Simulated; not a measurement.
Thermal properties of Si in the diamond structure at 300 K from the quasi-harmonic free energy (plane waves, PAW), for several functionals and conditions. The first row is the reference, at zero pressure.

```tsv
run	q mesh / k mesh	V (Å³/atom)	α_L (10⁻⁶/K)	bulk modulus B_T (GPa)	γ	C_P (J/mol/K)
LDA	5×5×5 / 10×10×10	19.81	2.5	93.2	0.41	20.0
LDA, coarser phonon mesh (3×3×3)	3×3×3 / 9×9×9	19.80	[?]	[?]	0.33	19.9
PBE	5×5×5 / 10×10×10	20.58	3.2	85.7	0.50	20.1
PBEsol	5×5×5 / 10×10×10	20.16	2.4	90.5	0.40	20.0
LDA, pressure 15 GPa	5×5×5 / 15×15×15	17.47	-2.6	145	-0.62	18.9
LDA, pressure 5 GPa	5×5×5 / 10×10×10	18.87	0.9	113	0.17	19.5
```

Question: Fill in the missing entries.

Answer: 
- LDA, coarser phonon mesh (3×3×3), α_L (10⁻⁶/K): 2.0
- LDA, coarser phonon mesh (3×3×3), bulk modulus B_T (GPa): 93.1

The crystal is held in this phase throughout; melting and phase transitions are not modelled.

The PAW data sets were generated under PBE and serve the other functionals too.

The program is an electronic-structure code.
